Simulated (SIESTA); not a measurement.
A user runs SIESTA on CsPbI₃ (Pm-3m, 5 atoms in the cell) and asks whether the run is sound. The aim is a self-consistent single point with DFT, GGA PBE, numerical atomic orbitals DZP, PseudoDojo PBE standard norm-conserving potentials (rewritten from UPF to PSML).

Cell that was meant: a = 6.2915 Å, b = 6.2915 Å, c = 6.2915 Å, α = 90.00°, β = 90.00°, γ = 90.00°.

Part of the input:

```
    0   0   4  0.0
%endblock kgrid.MonkhorstPack
OccupationFunction           FD
ElectronicTemperature        2.0 eV

MaxSCFIterations             150
SCF.Mixer.Method             Broyden
```

Output (repeated stretches shortened):

```
reinit: Reading from file input.fdf

reinit: System Name: CsPbI3
reinit: System Label: cspbi3

   [... lines left out ...]
        0.000000    6.291455    0.000000
        0.000000    0.000000    6.291455

outcell: Cell vector modules (Ang)   :    6.291455    6.291455    6.291455
outcell: Cell angles (23,13,12) (deg):     90.0000     90.0000     90.0000
outcell: Cell volume (Ang**3)        :    249.0309
new_DM -- step:     1
Initializing Density Matrix...

Attempting to read DM from file... Failed...
DM filled with atomic data:

InitMesh: MESH = 72 x 72 x 72 = 373248
InitMesh: Mesh cutoff (required, used) =   300.000   361.964 Ry

stepf: Fermi-Dirac step function
        iscf     Eharris(eV)        E_KS(eV)     FreeEng(eV)     dDmax    Ef(eV) dHmax(eV)
   scf:    1    -3561.150949    -3577.288266    -3609.978546  0.485763 -3.350540  1.092846
   scf:    2    -3577.963180    -3577.629615    -3610.067346  0.043953 -3.469417  0.795291
   scf:    3    -3578.462929    -3578.054807    -3610.122557  0.069807 -3.662865  0.184912
   scf:    4    -3577.996329    -3578.025786    -3610.123863  0.006158 -3.673177  0.024567
   scf:    5    -3578.012506    -3578.019151    -3610.123922  0.002829 -3.675475  0.009146
   [... 9 lines left out ...]
   scf:   15    -3578.006229    -3578.006329    -3610.123939  0.000023 -3.679091  0.000166
   scf:   16    -3578.006188    -3578.006259    -3610.123939  0.000016 -3.679120  0.000125
   scf:   17    -3578.006157    -3578.006208    -3610.123939  0.000012 -3.679142  0.000095
   scf:   18    -3578.006131    -3578.006170    -3610.123939  0.000009 -3.679158  0.000073
SCF Convergence by DM+H criterion
max |DM_out - DM_in|         :     0.0000088228
max |H_out - H_in|      (eV) :     0.0000728325
SCF cycle converged after 18 iterations

Using DM_out to compute the final energy and forces

siesta: E_KS(eV) =            -3578.0062

siesta: E_KS - E_eggbox =     -3578.0062

siesta: Atomic forces (eV/Ang):
     1   -0.000000   -0.000000   -0.000000
     2   -0.000000    0.000000   -0.000000
     3   -0.000000    0.000000    0.000000
     4    0.000000    0.000000    0.000000
     5    0.000000    0.000000    0.000000
   Tot   -0.000000    0.000000   -0.000000
   Max    0.000000
   Res    0.000000    sqrt( Sum f_i^2 / 3N )
   Max    0.000000    constrained

   [... lines left out ...]
siesta: FreeEng =     -3610.123939
   [... lines left out ...]
siesta:     0.000000   -0.040528    0.000000
siesta:     0.000000    0.000000   -0.040528

siesta: Cell volume =        249.030926 Ang**3

siesta: Pressure (static):
siesta:                Solid            Molecule  Units
siesta:           0.00044140          0.00044140  Ry/Bohr**3
siesta:           0.04052776          0.04052776  eV/Ang**3
siesta:          64.93262449         64.93262449  kBar
```

Problem. Is this run sound? If not, what is wrong?

Solution. The run is not sound. The fault is a smearing width that is far too large. A width of many tenths of an electronvolt moves electrons far across the Fermi level or the gap, and the free energy and its derivatives carry a large smearing term. To fix it, use a width small against the gap or band features. The run converged in 18 iterations without an error; against the sound input the free energy drops by 2.61 eV/atom, the pressure goes from 1.12 to 6.49 GPa and the gap on the mesh goes from 1.302 to 1.840 eV.

An input that runs soundly differs in these lines (not the only fix; some lines may just follow from the change or write a value another way):
```diff
-ElectronicTemperature        2.0 eV
+ElectronicTemperature        10 K
```

With that input, the run converged in 16 iterations: free energy E − TS -3597.0868 eV; top of the valence band (on the code's own zero) -4.87 eV; gap on the k-point mesh 1.30 eV; pressure 1.12 GPa (DFT, GGA PBE, numerical atomic orbitals DZP, PseudoDojo PBE standard norm-conserving potentials (rewritten from UPF to PSML)).

On the sound input: the starting cell comes from a database of computed structures (which also holds hypothetical and non-ambient phases and stackings), without a prior relaxation at this level. Its lattice was rescaled by a random factor within 2.5 % of one. Spin-orbit coupling is off. Values carry the incompleteness of an atom-centred basis. The basis of the alkali or alkaline-earth atoms may lack their empty d shell, which can raise the gap.
